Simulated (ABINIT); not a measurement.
**Worked example: self-consistent single point of GaSe (P6_3/mmc, 8 atoms in the cell) in ABINIT**

Method of the run: PBE, norm-conserving pseudopotentials (PseudoDojo nc-sr-05 PBE standard) (plane waves; ABINIT 10.0.3).

Input as run:

```
# GaSe, PseudoDojo nc-sr-05 PBE standard
pp_dirpath "./"
pseudos "Ga.upf, Se.upf"
acell 7.1676214479 7.1676214479 31.3975123223
rprim
         1.0000000000    0.0000000045    0.0000000000
        -0.5000000039    0.8660254015    0.0000000000
         0.0000000000    0.0000000000    1.0000000000
natom 8
ntypat 2
znucl 31 34
typat 1 1 1 1 2 2 2 2
xred
         0.3333333333    0.6666666667    0.1761400000
         0.6666666667    0.3333333333    0.8238600000
         0.6666666667    0.3333333333    0.6761400000
         0.3333333333    0.6666666667    0.3238600000
         0.3333333333    0.6666666667    0.6061300000
         0.6666666667    0.3333333333    0.3938700000
         0.6666666667    0.3333333333    0.1061300000
         0.3333333333    0.6666666667    0.8938700000
ecut 43
ixc 11
occopt 1
nband 61
kptopt 1
ngkpt 5 5 1
nshiftk 1
shiftk 0 0 0
nstep 100
tolvrs 1.0e-10
prtwf 0
prtden 0
```

Log, with long lists cut:

```
 Symmetries : space group P6_3/m m c (#194); Bravais hP (primitive hexag.)

 -outvars: echo values of preprocessed input variables --------
            acell      7.1676214479E+00  7.1676214479E+00  3.1397512322E+01 Bohr
             ecut      4.30000000E+01 Hartree
              ixc          11
         kptrlatt        5    0    0      0    5    0      0    0    1
          kptrlen      3.13975123E+01
            natom           8
            nband          61
            ngfft          45      45     192
             nkpt           5
            nstep         100
             nsym          24
           ntypat           2
            rprim      1.0000000000E+00  4.5000000000E-09  0.0000000000E+00
                      -5.0000000390E-01  8.6602540150E-01  0.0000000000E+00
                       0.0000000000E+00  0.0000000000E+00  1.0000000000E+00
          spgroup         194
           tolvrs      1.00000000E-10
            typat      1  1  1  1  2  2  2  2
             xred      3.3333333333E-01  6.6666666667E-01  1.7614000000E-01
                       6.6666666667E-01  3.3333333333E-01  8.2386000000E-01
                       6.6666666667E-01  3.3333333333E-01  6.7614000000E-01
                       3.3333333333E-01  6.6666666667E-01  3.2386000000E-01
                       3.3333333333E-01  6.6666666667E-01  6.0613000000E-01
                       6.6666666667E-01  3.3333333333E-01  3.9387000000E-01
                       6.6666666667E-01  3.3333333333E-01  1.0613000000E-01
                       3.3333333333E-01  6.6666666667E-01  8.9387000000E-01
            znucl       31.00000   34.00000

== DATASET  1 ==================================================================

 Exchange-correlation functional for the present dataset will be:
  GGA: Perdew-Burke-Ernzerhof functional - ixc=11
 Citation for XC functional:
  J.P.Perdew, K.Burke, M.Ernzerhof, PRL 77, 3865 (1996)

 Real(R)+Recip(G) space primitive vectors, cartesian coordinates (Bohr,Bohr^-1):
 R(1)=  7.1676214  0.0000000  0.0000000  G(1)=  0.1395163  0.0805498  0.0000000
 R(2)= -3.5838108  6.2073422  0.0000000  G(2)= -0.0000000  0.1610995  0.0000000
 R(3)=  0.0000000  0.0000000 31.3975123  G(3)=  0.0000000  0.0000000  0.0318497
 Unit cell volume ucvol=  1.3969343E+03 bohr^3
 Angles (23,13,12)=  9.00000000E+01  9.00000000E+01  1.20000000E+02 degrees

 getcut: wavevector=  0.0000  0.0000  0.0000  ngfft=  45  45 192
         ecut(hartree)=     43.000   => boxcut(ratio)=   2.07160

12 -101130 2 -1 1902                          pspcod,pspxc,lmax,lloc,mmax
     nproj     2     2     2

12 -101130 2 -1 1214                          pspcod,pspxc,lmax,lloc,mmax
     nproj     2     2     2

   2.51615146E+04                                ecore*ucvol(ha*bohr**3)

_setup2: Arith. and geom. avg. npw (full set) are   18812.760   18812.738

--- !BeginCycle
solver: {iscf: 7, nstep: 100, nline: 4, wfoptalg: 0, }
tolerances: {tolvrs: 1.00E-10, }
...

     iter   Etot(hartree)      deltaE(h)  residm     vres2
 ETOT  1  -755.36430954325    -7.554E+02 1.615E+00 1.591E+05
 ETOT  2  -771.58825127537    -1.622E+01 7.427E-02 3.727E+05
 ETOT  3  -788.34317512240    -1.675E+01 4.628E-02 3.684E+04
 ETOT  4  -789.75208998040    -1.409E+00 3.366E-02 1.967E+04
 ETOT  5  -790.28435366753    -5.323E-01 4.264E-03 1.147E+04
 ETOT  6  -790.64328116564    -3.589E-01 1.596E-03 6.001E+03
   [... 7 lines left out ...]
 ETOT 14  -791.00482581259    -2.669E-09 1.878E-04 2.852E-06
 ETOT 15  -791.00482581285    -2.643E-10 9.462E-05 1.011E-06
 ETOT 16  -791.00482581297    -1.129E-10 4.037E-05 7.719E-09
 ETOT 17  -791.00482581290     7.071E-11 9.800E-05 1.783E-10
 ETOT 18  -791.00482581284     5.514E-11 2.324E-05 2.479E-11

 At SCF step   18       vres2   =  2.48E-11 < tolvrs=  1.00E-10 =>converged.

 Cartesian components of stress tensor (hartree/bohr^3)
  sigma(1 1)= -4.75679667E-05  sigma(3 2)=  0.00000000E+00
  sigma(2 2)= -4.75679657E-05  sigma(3 1)=  0.00000000E+00
  sigma(3 3)= -4.45789775E-05  sigma(2 1)=  4.28023401E-14

 ----iterations are completed or convergence reached----

 reduced coordinates (array xred) for    8 atoms
       0.333333333333      0.666666666667      0.176140000000
       0.666666666667      0.333333333333      0.823860000000
       0.666666666667      0.333333333333      0.676140000000
       0.333333333333      0.666666666667      0.323860000000
       0.333333333333      0.666666666667      0.606130000000
       0.666666666667      0.333333333333      0.393870000000
       0.666666666667      0.333333333333      0.106130000000
       0.333333333333      0.666666666667      0.893870000000
 cartesian forces (eV/Angstrom) at end:
    1      0.00000000000000     0.00000000000000     0.04541955480774
    2      0.00000000000000     0.00000000000000    -0.04541955480774
    3      0.00000000000000    -0.00000000000000     0.04541955480774
    4     -0.00000000000000    -0.00000000000000    -0.04541955480774
    5     -0.00000000000000     0.00000000000000    -0.08498575343994
    6     -0.00000000000000    -0.00000000000000     0.08498575343994
    7     -0.00000000000000    -0.00000000000000    -0.08498575343994
    8      0.00000000000000     0.00000000000000     0.08498575343994
 frms,max,avg= 3.9339366E-02 8.4985753E-02   0.000E+00  0.000E+00  0.000E+00 e/A
 length scales=  7.167621447900  7.167621447900 31.397512322300 bohr
              =  3.792941910030  3.792941910030 16.614847927385 angstroms
 Fermi (or HOMO) energy (hartree) =   0.11026   Average Vxc (hartree)=  -0.34180
 Eigenvalues (hartree) for nkpt=   5  k points:
 kpt#   1, nband= 61, wtk=  0.04000, kpt=  0.0000  0.0000  0.0000 (reduced coord)
  -1.63949   -1.63949   -1.63949   -1.63949   -1.63949   -1.63949   -1.63949   -1.63949
  -1.63713   -1.63713   -1.63713   -1.63713   -1.63713   -1.63713   -1.63713   -1.63713
  -1.63635   -1.63635   -1.63635   -1.63635   -0.44220   -0.44219   -0.43739   -0.43739
  -0.43738   -0.43738   -0.43499   -0.43499   -0.43499   -0.43499   -0.43480   -0.43480
  -0.43479   -0.43479   -0.43016   -0.43006   -0.43006   -0.43006   -0.43006   -0.43003
  -0.40238   -0.39841   -0.39481   -0.39050   -0.13864   -0.12945   -0.04843   -0.02093
   0.06333    0.06333    0.06343    0.06579    0.06579    0.06793    0.06793    0.07053
   0.07053    0.11026    0.14621    0.17558    0.19440
 prteigrs : prtvol=0 or 1, do not print more k-points.

--- !EnergyTerms
comment             : Components of total free energy in Hartree
kinetic             :  5.64424645433142E+02
hartree             :  2.69128876915782E+02
xc                  : -1.80600247772884E+02
Ewald energy        : -3.94893973596784E+02
psp_core            :  1.80119522624401E+01
local_psp           : -7.01845224224225E+02
non_local_psp       : -3.65230854830312E+02
total_energy        : -7.91004825812841E+02
total_energy_eV     : -2.15243359503057E+04
band_energy         : -8.63479144096853E+01
...

-Cartesian components of stress tensor (GPa)         [Pressure=  1.3702E+00 GPa]
- sigma(1 1)= -1.39949766E+00  sigma(3 2)=  0.00000000E+00
- sigma(2 2)= -1.39949763E+00  sigma(3 1)=  0.00000000E+00
- sigma(3 3)= -1.31155858E+00  sigma(2 1)=  1.25928811E-09

 Calculation completed.
```

The run converged in 18 iterations.

The starting cell comes from a database of computed structures (which also holds hypothetical and non-ambient phases and stackings), without a prior relaxation at this level. Its lattice was rescaled by a random factor within 2.5 % of one.

Cost on one core of a shared machine: roughly 10 min.
